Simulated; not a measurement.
Start of a relaxation of (Sr,Ca)TiO3 alloy cell CaSrTi2O6 (perovskite start), prepared with a machine-learned potential:

```xyz
20
Lattice="3.9002 3.9233 0.0150 -3.8960 3.9190 0.0011 0.0139 0.0159 7.8145" Properties=species:S:1:pos:R:3 pbc="T T T"
Sr    -0.0772    -0.0564    -0.0163
Sr     0.0845     0.0434     3.8865
Ca    -0.0747     3.7416    -0.0472
Ca     0.0959     3.9578     3.8357
Ti     1.9787     1.8877     1.9097
Ti     1.9745     1.9097     5.7984
Ti    -1.9646     1.9078     1.8906
Ti    -1.9617     1.8965     5.8272
O      2.1871     1.6746     0.0305
O      1.7912     2.3012     3.9382
O     -1.9886     2.3169     0.0207
O     -1.8568     1.6735     3.9302
O     -1.7264     3.9658     2.2860
O     -1.6379     3.9889     5.5569
O      1.7471     3.9695     1.6627
O      1.7399     3.9884     6.2000
O      0.0254     1.8357     1.8238
O      0.0468     1.8062     6.0436
O      0.0263     6.1031     2.1352
O      0.0461     6.1838     5.7628
```

All values below come from PBE (plane waves to 420 eV, PAW). No spin–orbit coupling; the runs are not spin-polarised. Its k-point mesh 4×4×3, Fermi–Dirac width 0.01 eV.

Held fixed: nothing of the cell; free forces relaxed under 0.03 eV/Å.

Q: What does it relax into, and how much energy is released?

A: The energy falls by 0.037 eV, and the end has space group P1.

```xyz
20
Lattice="3.8697 3.9708 0.0016 -3.8697 3.9707 0.0010 0.0005 0.0029 7.7837" Properties=species:S:1:pos:R:3 pbc="T T T"
Sr    -0.0548    -0.0246    -0.0087
Sr     0.0851    -0.0126     3.8832
Ca    -0.0825     3.8115    -0.0197
Ca     0.1158     3.8361     3.8719
Ti     1.9900     1.8794     1.9433
Ti     1.9932     1.8862     5.8013
Ti    -1.9602     1.8853     1.9093
Ti    -1.9565     1.8816     5.8372
O      2.0351     1.7143     0.0004
O      1.8934     2.3359     3.8928
O     -1.8888     2.3386     0.0004
O     -1.9764     1.7128     3.8916
O     -1.6402     4.0504     2.2512
O     -1.6321     4.0528     5.5259
O      1.6629     4.0514     1.6358
O      1.6699     4.0525     6.1420
O      0.0147     1.8203     1.9320
O      0.0166     1.8217     5.8569
O      0.0145     6.2957     1.9615
O      0.0170     6.2980     5.8270
```
